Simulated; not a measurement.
## Several settings converged on KZnF₃ (P4mm, 5 atoms in the cell)

```
KZnF3
1.0
    4.06215     0.00000     0.00000
    0.00000     4.06215     0.00000
    0.00000     0.00000     4.06215
K Zn F
1 1 3
Cartesian
  0.00000   0.00000   0.05000
  2.03107   2.03107   2.03107
  2.03107   0.00000   2.03107
  0.00000   2.03107   2.03107
  2.03107   2.03107   0.00000
```

Base method: PBE (plane waves, PAW).

Base settings: basis.ecutwfc = 420 eV; kpoints.mp_grid.grid = 6 6 6; hamiltonian.xc = pbe; hamiltonian.pseudopotentials = {kind: paw} (the program's default PAW files); scf.occupations.method = fermi_dirac; scf.occupations.width = 0.01 eV.

The count of work is k-points × plane waves × bands × iterations; it is no time. 

**The cutoff for other potential files**

Level: DFT, PBE, plane waves, harder PAW files (source: dft).

In this ladder: hamiltonian.pseudopotentials = {kind: paw, source: dft}.

The second cell is the first with its lattice scaled by 0.98.

The mesh stays at the base's, so the ladder's end is converged at best in this setting alone.

The first pressure column holds the program's estimate of the finite-basis (Pulay) stress, which hides part of the cutoff error; the other is without it.

Only quantities that move along the ladder and can be compared are tabulated.

| basis.ecutwfc | free energy less the last step's (meV/atom) | energy of the compressed cell less the first (meV/atom) | pressure (GPa) | pressure without the Pulay estimate (GPa) | gap on the mesh (eV) | count of work / last |
|---|---|---|---|---|---|---|
| 470 eV | 1960.51 | 26.52 | 4.59 | -88.21 | 3.704 | 0.12 |
| 580 eV | 475.17 | 30.87 | 3.32 | -25.44 | 3.832 | 0.14 |
| 735 eV | 51.64 | 32.72 | 3.77 | -1.01 | 3.857 | 0.20 |
| 890 eV | 3.32 | 32.27 | 3.72 | 3.25 | 3.859 | 0.27 |
| 1050 eV | 0.25 | 32.25 | 3.72 | 3.71 | 3.859 | 0.35 |
| 1260 eV | 0.15 | 32.25 | 3.71 | 3.71 | 3.859 | 0.46 |
| 1575 eV | 0.08 | 32.24 | 3.71 | 3.71 | 3.859 | 0.64 |
| 2100 eV | 0.00 | 32.24 | 3.71 | 3.71 | 3.859 | 1.0 |

Coarsest basis.ecutwfc that holds the free energy within 5 meV/atom of the last step, with all finer ones: 890 eV, at 0.27 of the last step's count of work; the step before is off by 52 meV/atom.

Coarsest basis.ecutwfc that holds the pressure without the Pulay estimate within 0.1 GPa of the last step, with all finer ones: 1050 eV, at 0.35 of the last step's count of work; the step before is off by 0.47 GPa.

Coarsest basis.ecutwfc that holds the gap on the mesh within 0.02 eV of the last step, with all finer ones: 735 eV, at 0.20 of the last step's count of work; the step before is off by 0.027 eV.

The energy difference between the two cells stays within 1 meV/atom of the last step's from 735 eV on, the total only from 1050 eV on: much of the error is common to both cells and cancels.

At the lowest cutoff the pressure without the Pulay estimate lies 91.9 GPa under the last step's, the usual sign of Pulay stress in an incomplete plane-wave basis.

**The density cutoff**

The second cell is the first with its lattice scaled by 0.98.

The mesh stays at the base's, so the ladder's end is converged at best in this setting alone.

Only quantities that move along the ladder and can be compared are tabulated.

| basis.ecutrho_ratio | free energy less the last step's (meV/atom) | energy of the compressed cell less the first (meV/atom) | pressure (GPa) |
|---|---|---|---|
| 2 | -5.07 | 31.53 | 4.52 |
| 3 | 0.10 | 32.64 | 3.76 |
| 4 | 0.01 | 32.67 | 3.78 |
| 5 | 0.01 | 32.67 | 3.78 |
| 6 | 0.01 | 32.67 | 3.78 |
| 8 | 0.00 | 32.67 | 3.78 |
| 10 | 0.00 | 32.67 | 3.78 |
| 12 | 0.00 | 32.67 | 3.78 |
| 16 | 0.00 | 32.67 | 3.78 |

Coarsest basis.ecutrho_ratio that holds the energy of the compressed cell less the first within 1 meV/atom of the last step, with all finer ones: 3; the step before is off by 1.1 meV/atom.

Coarsest basis.ecutrho_ratio that holds the free energy within 1 meV/atom of the last step, with all finer ones: 3; the step before is off by 5.1 meV/atom.

Coarsest basis.ecutrho_ratio that holds the pressure within 0.1 GPa of the last step, with all finer ones: 3; the step before is off by 0.74 GPa.

On the base run: the starting cell has typed, rounded lattice constants, without a prior relaxation at this level. Its lattice was rescaled by up to half a per cent. One atom was moved a little off its site on purpose. In the base run, with a pressure of about 4 GPa the cell is away from its equilibrium volume at this level.

Keys are those of the program.
